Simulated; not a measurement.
An input (PBEsol-D3(BJ), no SOC, earlier PAW set):

Input:
```yaml
crystal:
  lattice:
    - [0, 2.6020098812, 2.6020098812]
    - [2.6020098812, 0, 2.6020098812]
    - [2.6020098812, 2.6020098812, 0]
  atoms:
    - { symbol: Zn, position: [0.5, 0.5, 0.5] }
    - { symbol: Se, position: [0, 0, 0] }
basis: { ecutwfc: 420, ecutrho_ratio: 4, xc_grid: 2, fft_grid_basis: typed }
kpoints: { mp_grid: { grid: [15, 15, 15] } }
hamiltonian:
  xc: pbesol
  dispersion: d3bj
  pseudopotentials: { paw: { folder: ./paw }, kind: paw }
scf: { occupations: { method: fermi_dirac, width: 0.05 }, convergence: { dr2_threshold: 0.0000000002 } }
output: { forces: true, stress: true }
checkpoint: { write: state.ck, write_every: 1000 }
```

Question: Which symmetry and how many k-points will the program report, and about how many plane waves at Γ?

Answer: Space group Fm-3m (ITA 225) with 48 operations, k-points 120 of 3375, and 701 plane waves at Γ.

Whether these cells are dynamically stable was not tested. All final runs are without spin polarisation. The cell was made from GeSe by this change: Ge → Zn; the result is a hypothetical phase, not in the database extracts checked.
